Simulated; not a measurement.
Starting structure for the (111)A surface of zinc-blende GaAs, Ga-terminated, ideal Ga-terminated 1x1 (bottom of the slab: 3 H on 4 bottom sites).

```yaml
crystal:
  lattice:
    - [8.12558, 0.00000, 0.00000]
    - [-4.06279, 7.03696, 0.00000]
    - [0.00000, 0.00000, 28.50000]
  atoms:
    - { symbol: As, position: [0.00000, 0.00000, 0.33823] }
    - { symbol: As, position: [0.50000, 0.00000, 0.33823] }
    - { symbol: As, position: [0.00000, 0.50000, 0.33823] }
    - { symbol: As, position: [0.50000, 0.50000, 0.33823] }
    - { symbol: Ga, position: [0.33333, 0.16667, 0.36733] }
    - { symbol: Ga, position: [0.83333, 0.16667, 0.36733] }
    - { symbol: Ga, position: [0.33333, 0.66667, 0.36733] }
    - { symbol: Ga, position: [0.83333, 0.66667, 0.36733] }
    - { symbol: As, position: [0.33333, 0.16667, 0.45462] }
    - { symbol: As, position: [0.83333, 0.16667, 0.45462] }
    - { symbol: As, position: [0.33333, 0.66667, 0.45462] }
    - { symbol: As, position: [0.83333, 0.66667, 0.45462] }
    - { symbol: Ga, position: [0.16667, 0.33333, 0.48372] }
    - { symbol: Ga, position: [0.66667, 0.33333, 0.48372] }
    - { symbol: Ga, position: [0.16667, 0.83333, 0.48372] }
    - { symbol: Ga, position: [0.66667, 0.83333, 0.48372] }
    - { symbol: As, position: [0.16667, 0.33333, 0.57102] }
    - { symbol: As, position: [0.66667, 0.33333, 0.57102] }
    - { symbol: As, position: [0.16667, 0.83333, 0.57102] }
    - { symbol: As, position: [0.66667, 0.83333, 0.57102] }
    - { symbol: Ga, position: [0.00000, 0.00000, 0.60012] }
    - { symbol: Ga, position: [0.50000, 0.00000, 0.60012] }
    - { symbol: Ga, position: [0.00000, 0.50000, 0.60012] }
    - { symbol: Ga, position: [0.50000, 0.50000, 0.60012] }
    - { symbol: As, position: [0.00000, 0.00000, 0.68741] }
    - { symbol: As, position: [0.50000, 0.00000, 0.68741] }
    - { symbol: As, position: [0.00000, 0.50000, 0.68741] }
    - { symbol: As, position: [0.50000, 0.50000, 0.68741] }
    - { symbol: Ga, position: [0.33333, 0.16667, 0.71651] }
    - { symbol: Ga, position: [0.83333, 0.16667, 0.71651] }
    - { symbol: Ga, position: [0.33333, 0.66667, 0.71651] }
    - { symbol: Ga, position: [0.83333, 0.66667, 0.71651] }
    - { symbol: H, position: [0.00000, 0.00000, 0.28349] }
    - { symbol: H, position: [0.50000, 0.00000, 0.28349] }
    - { symbol: H, position: [0.00000, 0.50000, 0.28349] }
```

These are PBE (plane waves to 420 eV, PAW) values and carry that method's errors.

Model: 35-atom slab, 12.3 Å thick at the start with caps and adatoms (thin: gaps and levels are the slab's own), 3x3x1 mesh, Fermi-Dirac 0.025 eV, dipole correction, 8 atoms held, the rest relaxed; symmetry of the start imposed; spin-polarised, no spin-orbit, no U. Held atoms (counted from 1): 9, 10, 11, 12, 13, 14, 15, 16.

Q: Which atoms move most when this structure relaxes, how far, and what energy is gained?

A: the energy falls by 1.60 eV; like top atoms buckled by 1.6 Å. In PBE it is, or lies within 0.01 eV a 1x1 cell of, the lowest of the 2 structures of its composition computed so far; subsurface sites and larger cells were not tried. Moves over a fifth of the largest (Å, atoms counted from 1):

| atom | Δx | Δy | Δz |
|---|---|---|---|
| Ga30 | 0.00 | 0.00 | 0.97 |
| Ga29 | 0.00 | -0.13 | -0.64 |
| Ga31 | -0.11 | 0.06 | -0.65 |
| Ga32 | 0.11 | 0.06 | -0.65 |
| As4 | 0.00 | 0.00 | -0.34 |
| As25 | -0.18 | 0.11 | 0.05 |
| As26 | 0.18 | 0.11 | 0.05 |
| As27 | 0.00 | -0.21 | 0.05 |
| H33 | -0.03 | 0.02 | 0.21 |
| H34 | 0.03 | 0.02 | 0.21 |
| H35 | 0.00 | -0.03 | 0.21 |

Path of the relaxation:

```csv
step,E − E_final (eV)
1,1.596
3,1.054
6,1.050
8,1.016
11,0.256
13,0.017
16,0.002
18,0.000
```
